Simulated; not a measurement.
```
CELL_PARAMETERS angstrom
      0.00055     5.53525     5.53513
      5.53504     0.00066     5.53502
      5.53501     5.53511     0.00069
ATOMIC_POSITIONS crystal
  Ga 0.99779 0.99793 0.00677
  Ga 0.99782 0.99751 0.49761
  Ga 0.99985 0.50028 0.00051
  Ga 0.99802 0.50731 0.49738
  Ga 0.50018 0.99954 0.99978
  Ga 0.50767 0.99765 0.49723
  Ga 0.50081 0.49997 0.00038
  Ga 0.50027 0.50052 0.49980
  P  0.12515 0.12517 0.12502
  As 0.12548 0.12514 0.62469
  P  0.12560 0.62523 0.12490
  P  0.12522 0.62501 0.62535
  P  0.62522 0.12506 0.12468
  P  0.62523 0.12533 0.62486
  P  0.62536 0.62513 0.12526
  P  0.62537 0.62508 0.62522
```

The mixing enthalpy is taken against the end members in the zinc blende type, relaxed in the same cell and mesh.

Values marked by level come from PBE (plane waves to 420 eV, PAW); PBE with spin-orbit coupling (plane waves to 420 eV, PAW). Geometries and values that name no level are of the first. Values not marked SOC have no spin–orbit coupling; PBE gaps are too small against experiment. Its k-point mesh 4×4×4, Fermi–Dirac width 0.01 eV.

Q: Give the composition and order of this alloy cell, and its volume, bond lengths, mixing enthalpy and gap.

A: A 16-atom cell of Ga(P,As) started in the zinc blende structure, site fractions P 0.875, As 0.125, short-range order -0.14 among the nearest mixed sites of the first mixed sublattice (0 is random, a negative value favours unlike neighbours), space group P1 at the end.
```
Quantity                                                                                                Value
----------------------------------------------------------  -------------------------------------------------
volume per atom                                                                                      21.19 Å³
Ga–P bonds (within 1.22 times the sum of covalent radii)         2.390 Å on average, from 2.381 to 2.400 (28)
As–Ga bonds (within 1.22 times the sum of covalent radii)         2.443 Å on average, from 2.442 to 2.444 (4)
mixing enthalpy per site of the mixed sublattice                                                        9 meV
departure of the mean lattice parameter from Vegard's line  under 0.15 %, inside the noise of the relaxations
PBE gap over the mesh and listed points off it                                                        1.33 eV
PBE+SOC gap over the mesh and listed points off it                                                    1.29 eV
```
